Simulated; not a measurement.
Take Mg₂Ge in the anti-fluorite structure (space group Fm-3m, No. 225; a = 6.421 Å) as the base. Axes: x, y, z lie along the cube axes.

All numbers come from PBE, without spin-orbit coupling, earlier PAW set.

Perturbation: the cell is scaled by 0.9875 in all directions, atoms relaxed at fixed cell.

**Question.** Predict the stress tensor and what it implies for the stiffness.

**Answer.** Stress of the strained cell less that of the base (GPa, compression positive):
```
   2.03    0.00    0.00
   0.00    2.03    0.00
   0.00    0.00    2.03
```

Then B = −ΔP/(ΔV/V₀) with ΔV/V₀ = -0.0370 gives secant stiffness values (nonlinear terms included at this strain): B ≈ 55 GPa.

As a check, the harmonic strain energy −½ V₀ Δσ:ε is 5.2 meV/atom; the computed energy rise is 5.0 meV/atom.

Whether these cells are dynamically stable was not tested.
